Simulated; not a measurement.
Computed with Kohn–Sham DFT with the PBEsol functional, run with PAW and 420 eV plane waves, scalar-relativistic without spin-orbit coupling.

One of the cells below gave these results:

- Pressure (mean of the normal stresses, compression positive) = 12.0 GPa
- Band gap = zero

Cell A:

```
CELL_PARAMETERS angstrom
      2.95086     0.00000     0.00000
      0.00000     4.17315     0.00000
      1.47543     2.08658     1.54289
ATOMIC_POSITIONS crystal
  C  0.00000 0.00000 0.00000
  Ti 0.00000 0.50000 0.00000
```

Cell B:

```
CELL_PARAMETERS angstrom
      0.00000     2.14668     2.12693
      2.14668     0.00000     2.12693
      2.14668     2.14668     0.00000
ATOMIC_POSITIONS crystal
  C  0.00000 0.00000 0.00000
  Ti 0.50000 0.50000 0.50000
```

Cell C:

```
CELL_PARAMETERS angstrom
      0.00000     2.17523     2.17523
      2.17523     0.00000     2.17523
      2.17523     2.17523     0.00000
ATOMIC_POSITIONS crystal
  C  0.00000 0.00000 0.00000
  Ti 0.50000 0.50000 0.50000
```

**Question.** Which cell is it?

**Answer.** Cell A, which is TiC in the rock salt structure (space group Fm-3m, No. 225; relaxed with 0.1 eV smearing) after the change biaxial strain −2.80 %, plane normal [110]. The others: cell B has pressure 2.6 GPa and band gap zero; cell C has pressure -9.8 GPa and band gap zero.

Stability against distortions was not tested. The final runs are not spin-polarised.
